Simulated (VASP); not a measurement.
## YN: energy against strain

YN (rock salt, Fm-3m, 14.750 Å³/atom and stress up to 0.16 GPa in the relaxed cell, cube axes along x, y and z) under a strain ε along a cube axis (axis z), the other axes held. PBE in VASP (plane waves, PAW), 600 eV, 12×12×12 Γ-centred mesh, Gaussian smearing 0.05 eV; ions are relaxed, or left where forces stay under 0.02 eV/Å, within the symmetry of each cell.

Here s stands for strain and y for E less E0.

| strain (%) | E less E0 (meV/atom) |
|---|---|
| -1.50 | 3.46 |
| -1.00 | 1.51 |
| -0.50 | 0.37 |
| 0.00 | 0.00 |
| 0.50 | 0.36 |
| 1.00 | 1.38 |
| 1.50 | 3.05 |
| 3.00 | ? |

The 7 complete rows are fitted with a parabola, y against s. Least squares gives y = 0.001 - 0.1071·s + 1.4457·s². Residuals (row less fit): 0.046, -0.044, -0.046, -0.001, 0.051, 0.040, -0.043; standard error 0.055 (degrees of freedom: 4). Twice the quadratic coefficient over the volume, 2 × 1.4457 meV × 10⁴ × 0.1602 / 14.750 Å³, is the elastic constant C11 = 314 ± 5 GPa (± standard error of the fit, which holds the terms cut off).

Question: What does the fit predict for y at s = 3.00, and how far is the calculated value from it?

Answer: y = 0.001 - 0.1071 × 3.0 + 1.4457 × 3.0² = 12.691 meV/atom. The calculation gives 11.48 meV/atom, 1.211 meV/atom below the prediction (10.5 % of the range of y in the table). The row lies outside the fitted rows, so this is an extrapolation. From the scatter of the fitted rows alone, a prediction at this place has a standard error of 0.211 meV/atom, so the miss is 5.7 times that.

A polynomial of degree 3 through the 12 other runs of the series gives 11.43 there, so most of the miss is curvature that the fit leaves out. Rows are the converged runs of the series near zero and its far end, less any whose ions stayed unrelaxed beside relaxed ones; series whose fitted rows scatter by over a few per cent of the range, as at a crossing or softening among them, aren't shown in this form. Most that stay on the fit to the last digits aren't either.
